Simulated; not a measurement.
Bi2S3 (model structure, started from the beta Ga2O3 type, C2/m, No. 12, 10 atoms in the cell): band gap by level of theory

No measured value is used here.

```tsv
level (code)	value (eV)
LDA	…
PBEsol+SOC	0.80 (indirect)
r²SCAN+SOC	1.06 (indirect)
HSE06	1.70
```

### Question
What belongs in the gaps?

### Answer

- LDA, value (eV): 0.95

Computed values are for a static lattice. Spin–orbit coupling is included only where a level's name says +SOC; with heavier elements it mostly lowers gaps and can invert bands.  PBEsol+SOC, r²SCAN+SOC: the gap is read on the k mesh or supercell of the run alone and can be too large. Values are at the PBEsol cell. Cutoffs and k meshes differ between the levels. The program's density-functional and Hartree–Fock values are scalar-relativistic unless marked +SOC, with PAW data made under PBE.

A model structure was made by putting elements into a prototype or built by hand; it is no filed structure, need not be a known phase, and can be a saddle point held by its symmetry.
